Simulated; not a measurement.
Base system: ZrN in the rock salt structure (space group Fm-3m, No. 225; a = 4.5865 Å).

Computed with r2SCAN (PAW; 500 eV plane waves; spin-orbit coupling left out), earlier PAW set.

Base values:

The gap character is absent and the density comes out as 7.24 g/cm³. The shortest interatomic distance is 2.293 Å.

It is then changed as follows: Y takes the place of Zr on all its sites, then cell and atoms are relaxed.

What happens to the hole mass?

The hole mass (degenerate bands, along [100]) is 0.17, 1.1, 1.1 mₑ (at Γ).

What happens to the gap character?

The gap character changes from absent to indirect, Γ → X.

How does this affect the density?

The density decreases by 1.419 g/cm³ (7.24 g/cm³ → 5.83 g/cm³).

Predict the new shortest interatomic distance.

The shortest interatomic distance rises by 0.155 Å to 2.448 Å.

Masses are band curvatures over ±0.01 Å⁻¹ around the edge. No phonon test of stability was made. All final runs are without spin polarisation. An odd electron count without spin: ZrN.
